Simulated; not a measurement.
**Nb₂O₅ (C2/m, No. 12, 7 atoms in the cell; start mp-1595)**

Level of theory: LDA (PAW).

Numerical settings: plane-wave cutoff 520 eV, 10×10×8 k mesh (along the axes of the cell as run), Fermi–Dirac smearing 0.01 eV, no spin polarisation, scalar-relativistic PAW data made under PBE.

Cell (relaxed at this level):

```xyz
7
Lattice="6.4035 -1.8977 0.0141 6.4035 1.8977 0.0141 -0.0492 0.0000 3.9061" Properties=species:S:1:pos:R:3 pbc="T T T"
Nb    10.8823     0.0000     3.7073
Nb     1.8755     0.0000     0.2270
O     10.8663     0.0000     1.9159
O      1.8914     0.0000     2.0184
O      0.0000     0.0000     0.0000
O      8.7737     0.0000     0.0337
O      3.9841     0.0000     3.9006
```

```
Quantity                              Result
---------------  ---------------------------
band gap         2.05 eV (on the SCF k mesh)
direct gap at Γ                      2.99 eV
bulk modulus                         185 GPa
```

Note: the relaxation could not lower the start's symmetry, so the cell can be a saddle point above a distorted one; the bulk modulus is −V dP/dV from two relaxed cells at ±2 % in volume.

Spin–orbit coupling is not included.

Static lattice: no zero-point or thermal effects.

The result took about 7 core-minutes (a rough figure).

A start named mp-… is a Materials Project structure, which need not be a measured phase.
